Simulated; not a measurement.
A structure of GaSe on PtSe2 (PtSe2 octahedral (1T); facing Se atop Se, which symmetry holds and which is mostly a maximum against sliding; layers strained to one cell) off equilibrium:

```yaml
crystal:
  lattice:
    - [3.70673, 0.00000, 0.00000]
    - [-1.85337, 3.21013, 0.00000]
    - [0.00000, 0.00000, 28.52000]
  atoms:
    - { symbol: Se, position: [0.66667, 0.33333, 0.31557] }
    - { symbol: Pt, position: [0.00000, 0.00000, 0.36150] }
    - { symbol: Se, position: [0.33333, 0.66667, 0.40743] }
    - { symbol: Se, position: [0.33333, 0.66667, 0.51613] }
    - { symbol: Ga, position: [0.00000, 0.00000, 0.55715] }
    - { symbol: Ga, position: [0.00000, 0.00000, 0.64341] }
    - { symbol: Se, position: [0.33333, 0.66667, 0.68443] }
```

The numbers are results of PBE+D3(BJ) (plane waves to 420 eV, PAW), not measurements. No spin–orbit coupling. Its k-point mesh 9×9×1, Fermi–Dirac width 0.01 eV. A dipole correction is on.

Problem. What forces act on the atoms (eV/Å, in the order given)?

Solution. 
```json
[
 {"atom": "Se1", "Fx": "0.000", "Fy": "0.000", "Fz": "-0.184"},
 {"atom": "Pt2", "Fx": "0.000", "Fy": "0.000", "Fz": "-0.026"},
 {"atom": "Se3", "Fx": "0.000", "Fy": "0.000", "Fz": "-0.392"},
 {"atom": "Se4", "Fx": "0.000", "Fy": "0.000", "Fz": "0.089"},
 {"atom": "Ga5", "Fx": "0.000", "Fy": "0.000", "Fz": "0.588"},
 {"atom": "Ga6", "Fx": "0.000", "Fy": "0.000", "Fz": "-0.413"},
 {"atom": "Se7", "Fx": "0.000", "Fy": "0.000", "Fz": "0.338"}
]
```
